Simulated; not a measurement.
Input:

```xyz
4
Lattice="2.4988 0.0000 0.0000 -1.2494 2.1641 0.0000 0.0000 0.0000 4.1609" Properties=species:S:1:pos:R:3 pbc="T T T"
C      0.0000     1.4427     0.2613
C      1.2494     0.7214     3.8995
C      1.2494     0.7214     2.3417
C      0.0000     1.4427     1.8191
```

No spin polarisation.

Computed with PBEsol, no SOC. k-mesh 15×15×8 (Γ-centred); smearing 0.05 eV (Fermi–Dirac).

Problem. Predict the smallest direct gap.

Solution. 4.93 eV.

Problem. Estimate the gap character.

Solution. Indirect, Γ → K.

Semilocal Kohn–Sham gaps tend to fall short of experiment. No phonon test of stability was made. The cell was made from Si by this change: Si → C.
